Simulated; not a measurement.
Defect migration in LaNbO4 (C2/c): La vacancy, charge state -3. Level of theory: PBE, PAW (plane waves to 420 eV).

The host's relaxed lattice is almost tetragonal, close to the high-temperature scheelite form and not to the clearly monoclinic room-temperature phase. 96-site cell at the relaxed PBE lattice, the Γ point alone, smearing 0.01 eV, spin-restricted, no finite-size correction. No zero-point or tunnelling terms. Spin-orbit coupling is left out. The charge state is imposed; whether it is stable for some Fermi level was not computed. Forms of the defect that were not tried may lie lower.

Barriers: single points on a 2×2×2 k-point mesh shifted by half a step at the bands' geometries.

The step: a nearby La atom hops onto the vacant site; the atom moves 3.76 Å along (0.00, -0.24, 0.46) of the unit cell; the moving atom starts with neighbours O at 2.41, O at 2.43, O at 2.49, O at 2.51, 2 O at 2.56, O at 2.57, O at 2.65 Å and ends with O at 2.41, O at 2.43, O at 2.48, O at 2.51, 2 O at 2.56, O at 2.57, O at 2.65 Å.

**Question.** What migration barrier of this step does PBE, PAW give?

**Answer.** 2.12 eV, the same both ways. At the saddle the moving atom has neighbours 2 O at 2.21, 2 O at 2.49 Å. The check of the saddle point's order was inconclusive, and it lies on a symmetry element of the cell, where a band can be held.
